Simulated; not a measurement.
## Fermi-surface data of LiMo3Se3 (P6_3/m)

Given:

```xyz
14
Lattice="8.7623 0.0000 0.0000 -4.3811 7.5883 0.0000 0.0000 0.0000 4.4699" Properties=species:S:1:pos:R:3 pbc="T T T"
Li     4.3811     2.5294     1.1175
Li     0.0000     5.0589     3.3524
Mo     3.4410     6.3895     1.1175
Mo     0.9401     1.1988     3.3524
Mo     4.9493     6.1748     3.3524
Mo    -0.5682     1.4136     1.1175
Mo    -2.8729     7.3736     1.1175
Mo     7.2540     0.2147     3.3524
Se     5.5118     4.8063     1.1175
Se    -1.1307     2.7821     3.3524
Se    -1.4064     7.1765     3.3524
Se     5.7876     0.4118     1.1175
Se     1.8440     2.3703     1.1175
Se     2.5372     5.2181     3.3524
```

Level of theory: PBEsol, rigid bands (plane waves, PAW, scalar-relativistic). Cell: cell and atoms relaxed with PBEsol.

```yaml
density of states at the Fermi level: 0.560 states/(eV·cell), both spins
bare Sommerfeld coefficient: 0.094 mJ/(mol of atoms·K²)
drude_plasma_energy: 0.074 (x), 0.074 (y), 3.1 (z) eV
root-mean-square Fermi velocity: 8.1e5 m/s
resistivity times τ: 90000 (x), 90000 (y), 51 (z) ×10⁻²² Ω·m·s
```

A metal at this level (no band gap); rigid bands, thermally averaged at 300 K, both spins. Spin-orbit coupling is left out. τ is one relaxation time for all states.

Computed structure with no diffraction record at hand here (it may be known, metastable or hypothetical): LiMo3Se3 (P6_3/m).
